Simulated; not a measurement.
We look at the surface energy of the Ru(0001) slab, the mean of its two faces. Reaction: 4 Ru (hcp) → cell A.

A: a slab of Ru (hcp, P6₃/mmc) cut along (0001), 4 atoms, hexagonal cell of 2.72 Å (6.4 Å²), symmetry P-3m1, 6.3 Å thick under 16 Å of vacuum, in-plane vectors held at the crystal's; planes from bottom to top: Ru × 4; all atoms within 0.5 Å of the crystal's sites, so no reconstruction; spin state with PBE: run without spin.

Method: PAW, neutral cells at 0 K with nuclei at rest, on structures from PBE. The program runs with its default PAW set. Other levels take these structures. The lattices are those relaxed with PBE, so at other levels the solids can be strained, which adds to the spread. No value here includes a dispersion term: those computed with PBE (D3(BJ)) and r2SCAN (D4) are taken off, and the other levels were run without one.

Measured surface energy, not of this face alone: 3.04 J/m² (estimated from liquid surface tension; average face; as tabulated in arXiv:1906.07467). It is no value for one ideal face, so it sets the scale and ranks no level.

**Question.** What do the levels (PBE, LDA, PBEsol, RPBE, r2SCAN) give beside the measured value?

**Answer.** 
```
Method  computed (J/m²)  computed less measured
------  ---------------  ----------------------
PBE                2.65                   -0.39
LDA                3.22                    0.18
PBEsol             3.05                    0.01
RPBE               2.41                   -0.63
r2SCAN             2.86                   -0.18
```

The levels span 0.81 J/m², from RPBE (2.41) to LDA (3.22).
